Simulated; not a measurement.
Some atoms of an NVE trajectory of AlN (zinc blende; a metastable form), cell Al32N32, started from the crystal, held near 7 GPa [in the run: it stayed crystalline; mean temperature 297 K (target 300 K); density 3.35 g/cm³, volume -3 % from the start crystal's]; time step 1.0 fs, velocity Verlet. All values below come from r2SCAN (plane waves, PAW). On the run's last frame a denser k-mesh moved the forces by 0.011 eV/Å rms, the static pressure by 0.11 GPa and the free energy by -13 meV/atom, which is about how far such values are converged.

```
atom  mass (u)                x y z (Å)                      v (Å/fs)                 F (eV/Å)
----  --------  -----------------------  ----------------------------  -----------------------
N10     14.007  1.05939 3.41278 5.41650   0.005958 -0.007646 0.005255    0.5201 -0.3332 0.4767
N19     14.007  3.28204 5.51195 1.07037   0.001212 -0.003848 0.006425    -0.3927 1.4562 1.0417
Al38    26.982  4.31432 2.25394 2.17417  -0.000609 0.000474 -0.000178  -0.2520 -0.3153 -0.9315
N52     14.007  7.55301 7.68995 3.24571  0.003690 -0.000936 -0.000513     0.5671 1.2830 0.3751
```

Task: Give their positions one step later.

Result: x' = x + vΔt + FΔt²/(2m), with 1 eV/(Å·u) = 0.0096485 Å/fs².
```json
[
 {"atom": "N10", "x' y' z' (Å)": "1.06553 3.40502 5.42192"},
 {"atom": "N19", "x' y' z' (Å)": "3.28311 5.50861 1.07716"},
 {"atom": "Al38", "x' y' z' (Å)": "4.31367 2.25436 2.17383"},
 {"atom": "N52", "x' y' z' (Å)": "7.55690 7.68946 3.24533"}
]
```
